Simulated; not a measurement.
# Sr3SbN: pressure series

The reference is Sr$_{3}$SbN in the anti-perovskite structure (space group Pm-3m, No. 221; a cell from a computed database, its experimental status unchecked).

```
Sr3SbN
1.0
    5.20702     0.00000     0.00000
    0.00000     5.20702     0.00000
    0.00000     0.00000     5.20702
Sr Sb N
3 1 1
Direct
  0.00000   0.50000   0.50000
  0.50000   0.00000   0.50000
  0.50000   0.50000   0.00000
  0.00000   0.00000   0.00000
  0.50000   0.50000   0.50000
```

Cell and atoms are relaxed at each pressure.

All numbers come from PBE, no SOC, earlier PAW set.

```csv
pressure (GPa),volume per atom (Å³/atom)
-2,29.635
-1,?
0,28.236
0.9,27.707
2.1,27.081
4.5,26.003
15,22.879
22.5,21.432
30,20.313
```

Problem. Fit the third-order Birch–Murnaghan form P(V) = (3B₀/2)[(V₀/V)^(7/3) − (V₀/V)^(5/3)]·[1 + (3/4)(B₀′ − 4)((V₀/V)^(2/3) − 1)] (squares taken in P) to the rows shown and predict the withheld row.

Solution. Least squares on the printed values gives V₀ = 28.238 Å³/atom, B₀ = 46.2 GPa, B₀′ = 4.1; this predicts 28.885 Å³/atom, and the run gives 28.893 Å³/atom, 0.008 higher.

A case with no gap was solved on a k-mesh chosen for an insulator, which is coarse for it. Load acts through the strain it causes; cell and atoms are relaxed under it. No phonon test of stability was made. Competing high-pressure phases were not computed. All final runs are without spin polarisation.
